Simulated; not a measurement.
Structure of amorphous Si32La4O74 on silicon (110) (periodic cell): The first 72 atoms are the crystal; the cell repeats, so the film has two interfaces. The lateral cell is the crystal's; the film's thickness and make-up were set by hand, and it can trade atoms with the crystal's faces. Levels at the Fermi energy are partly filled.

The film was packed at random, melted and quenched on the CHGNet potential while the crystal's atoms were held, annealed with the faces free, and all was then relaxed with DFT. O atoms were pushed apart under 1.9 Å during the dynamics, to hinder bonds among them. The hot cell started wider than the set density and was brought back towards it in steps. It is the lowest in DFT energy of 8 quenches. It is a model cell: composition and starting density were chosen by hand. No dispersion term was used.

```xyz
182
Lattice="10.9400 0.0000 0.0000 0.0000 11.6036 0.0000 0.0000 0.0000 25.0643" Properties=species:S:1:pos:R:3 pbc="T T T"
Si     2.8619     0.0791     0.5519
Si     1.4276     1.8709     0.4376
Si     2.7961     3.7665     0.3581
Si     1.3242     5.5287     0.0330
Si     2.9106     8.2314     0.1311
Si     1.3684     9.8881     0.5037
Si     8.3381     0.2485     0.6180
Si     7.5299     2.9933     1.2279
Si     9.0995     5.2276     0.0948
Si     6.2636     5.8088     0.2225
Si     8.2171     8.2150     0.6028
Si     6.8009    10.0953     0.6399
Si     4.1827     0.2727     2.4231
Si     0.1129     2.0337     2.3847
Si     4.0594     4.0338     2.3857
Si     0.0245     5.8777     2.1636
Si     4.0899     7.9804     2.2205
Si    10.9100     9.7978     2.3943
Si     9.6454     0.1833     2.5426
Si     5.5616     2.2435     2.4159
Si     9.5839     3.8682     2.2468
Si     5.3794     6.0046     2.3692
Si     9.6298     7.7991     2.4162
Si     5.4345     9.9094     2.5034
Si     2.7010     0.1862     4.2345
Si     1.3682     2.1298     4.3373
Si     2.7160     4.0611     4.3354
Si     1.3202     5.9643     4.1918
Si     2.7102     7.8901     4.1789
Si     1.3726     9.8321     4.2888
Si     8.1966     0.2103     4.3738
Si     6.8739     2.1687     4.3587
Si     8.3258     4.0316     4.3075
Si     6.9068     5.9457     4.2312
Si     8.2578     7.8807     4.3455
Si     6.9303     9.8234     4.3181
Si     4.1996     0.1217     6.0198
Si    10.8804     2.1394     6.2247
Si     4.1296     4.0492     6.2652
Si    10.8735     5.9850     6.1853
Si     4.1785     7.8859     6.0718
Si     0.0009     9.8852     6.2400
Si     9.5568     0.1944     6.2863
Si     5.4877     2.0917     6.2459
Si     9.4805     4.0451     6.3933
Si     5.5249     5.9427     6.1704
Si     9.5815     7.9370     6.3255
Si     5.5498     9.8076     6.2244
Si     2.9123     0.1680     7.9261
Si     1.5277     2.0472     7.9319
Si     2.6562     4.1030     8.1403
Si     1.2930     6.0412     8.0867
Si     2.7354     7.9604     7.9381
Si     1.4277     9.8816     8.1073
Si     8.2459     0.1407     8.2423
Si     6.5982     1.8719     8.3223
Si     8.0548     3.9095     8.3991
Si     6.8126     5.9441     8.1784
Si     8.1743     7.8889     8.2576
Si     6.8599     9.8228     8.2219
Si     4.6677     0.6488     9.4511
Si     0.5854     1.6660    10.0065
Si     3.6212     4.5521    10.2508
Si    10.8303     6.1388    10.0614
Si     4.0029     8.2250     9.9191
Si     0.2141     9.7741    10.1436
Si     9.7961     0.0382    10.0812
Si     6.8240    11.4503    12.1130
Si     9.5656     4.0763    10.3120
Si     5.2772     6.2229     9.9650
Si     9.5462     8.0531    10.1867
Si     5.5448    10.1929    10.1778
Si     9.1672    10.1837    14.6438
Si     8.8049     7.4028    18.7962
Si     9.2563     0.2249    12.3868
Si     0.2890     1.9394    15.8157
Si     6.0065     8.6761    19.3558
Si     8.3885     1.5051    15.3114
Si     3.5105     1.6577    11.2068
Si     3.8468     3.5845    18.6606
Si     1.9181     0.3314    20.6700
Si     1.7365     6.6299    11.4338
Si     7.5679     2.8685    12.5535
Si     0.4468     6.6131    14.3087
Si    10.3653     4.1932    22.9772
Si     4.8802     6.1750    18.0074
Si     8.5562     7.5543    13.2397
Si     5.7641     2.7850    20.8163
Si     2.1009    10.0667    18.4164
Si     3.0674     0.1660    15.9156
Si     4.4899    11.3132    13.1584
Si     1.2266     4.6242    15.2581
Si     5.4552     2.3859    16.3060
Si     7.3282     5.0801    19.7266
Si    10.8805     2.5578    20.4133
Si     4.5891    10.2674    23.5510
Si     6.2059     5.6337    12.8660
Si     4.4434     5.0481    15.1498
Si     0.8974     3.2469    17.6785
Si     9.9156     9.9948    23.7522
Si     4.9851    11.3862    20.5640
Si     0.0742     1.3446    23.5416
Si    10.8026     8.5609    16.6715
Si     4.5555     4.5825    22.9490
La    10.0983    10.7316    20.2301
La     3.6388     7.7300    21.2551
La     1.7471     9.6729    12.8133
La     8.0860     7.5432    22.1590
O      5.9346     1.1185    20.8303
O      7.8584     1.7650     0.1491
O      0.9013     9.1369    17.7565
O      9.3845     8.0832    20.1591
O      2.7449     9.1688    19.6002
O     10.9090     3.1526    10.3898
O      6.2009     5.5095    18.6252
O      7.3781     6.5026    13.5865
O      4.8103     6.0878    16.3821
O      8.2366    11.4559    15.1062
O      7.3918     8.3080    18.5561
O      6.0789    10.0429    24.1641
O      1.4316     7.1271    13.0459
O      8.1187     2.5407    14.0697
O      0.8609     4.7032    16.8711
O      2.6370     5.2869    11.3971
O      7.0531     3.4618    20.0122
O      5.2478     3.6292    15.2602
O      2.8466     4.7399    15.0977
O      3.6182     3.6915    23.9645
O      1.2459    11.3465    19.0771
O      9.0927     5.1812    23.3854
O      4.8577     5.8114    13.7765
O      9.3657    11.4113    24.4061
O      4.3093     3.1493    20.1448
O      3.5326     0.3369    20.1176
O      7.0058     1.8121    16.2580
O      5.0913     3.0330    17.7524
O      3.4952    10.9240    14.5505
O      8.7070     3.6131    11.6410
O      8.7224     7.9982    11.6821
O      6.4567     4.0426    12.7481
O      2.9993    10.7062    17.1748
O      5.9633     8.1745    20.9156
O     10.0669     9.8375    15.9671
O      1.5359     0.7870    15.6403
O      4.3052     1.2282    16.0678
O      0.6841     5.0403    23.6183
O      9.7189     7.6309    17.4466
O      4.8247     7.7367    18.5869
O      2.2094     6.8590    24.6044
O      5.6914    10.3226    19.4641
O      0.5647     9.9086    24.0629
O      7.2940     5.8027    21.1597
O      9.4673     9.8615    22.2106
O     10.1630    10.5405    13.3586
O      3.7907    11.5132    24.1984
O      3.6487     5.2416    18.5867
O      2.4490     2.9373    18.1415
O      8.2980     8.8693    14.2030
O      3.8313     5.6000    21.9068
O      3.7577     8.8065    23.7580
O      9.8308     1.3165    20.4209
O     10.1068     2.7585    23.6999
O      7.2022     7.1198    24.8076
O      4.7460    10.4658    21.9349
O      9.2097     8.6048    24.3465
O      5.6018     3.4703    22.2995
O      4.0029     3.2160    11.1106
O      8.6405     5.7606    18.9420
O      2.7182     7.9574    11.0970
O      6.8303     1.5663    11.8485
O      7.3383     4.4716     0.2101
O      5.3590     5.6290    23.9616
O      0.6416     3.1745    14.7063
O      0.6783     7.7835    15.4637
O     10.5805     3.8673    21.4011
O      3.7421    10.2179    12.1822
O      1.4632     1.9692    20.6654
O      3.8910     1.2008    12.7476
O      1.8616     1.4084    11.0788
O      6.0982     6.3167    11.4087
O      9.8826     6.7265    13.7459
O     10.8392     3.3001    18.9438
```

Computed with PBE, scalar-relativistic without spin-orbit coupling (plane waves to 420 eV, PAW). Sampling: a 2×2×1 Γ-centred mesh; Fermi-Dirac width 0.05 eV; no spin polarisation. On the 2D mesh stress components reach 1.1 GPa and force components 0.20 eV/Å. The crystal spans z = 0.0 to 12.1 Å (c = 25.1 Å).

The simulated quench (nominally 410 K/ps over its main leg) is rapid and tends to freeze in more defects than a deposited or slowly cooled glass has. Values belong to this one cell and scatter from quench to quench.

log10 of the states by slice (weights in the atoms' Voronoi cells, binned by the atoms' height, so slices without atoms are blank; states per eV and 1 Å slice, plus 0.01; Gaussian width 0.15 eV), x = z in Å, y = E - EF in eV:

```
|7480808676767545344485766|
|7480808676768545334597966|
|7480808676769545334599966|
|7470707576659546434479866|
|7470707575656447433348465|
|6470606465544225321124355|
|6460605353432101000011244|
|5460504232314111000000133|
|4240404343536443000120032|
|5140405343535332011351263|
|5150506454645211001351153|
|6360606565755322001351144|
|7370707676755322012462255|
|7370707676765422012362255|
|7370808676766433111241255|
|7480808676766545332032255|
|7480808676766557454132255|
|7480808686765445343022255|
|7480808686765422101122255|
|7480808686765422114445355|
|7480808686766445346777465|
|7480808676777567567888666|
|7480808675778667668788676|
|7480808675788778777787676|
|7480707575787778778787787|
|7470707575787888778787787|
|7470707566787778878787788|
|7370606566787778778787788|
|7470606565687878778787788|
|7470606566787878778787788|
|7470606566787878778787788|
```
Scale: ten equal steps from -2.000 (start of '0') to 1.464 (end of '9'), in the order '0123456789'; x runs from 0.501 to 24.6, y from -6.00 (bottom) to 1.50 (top).

The film has filled gap states; no band offsets are read from this model.
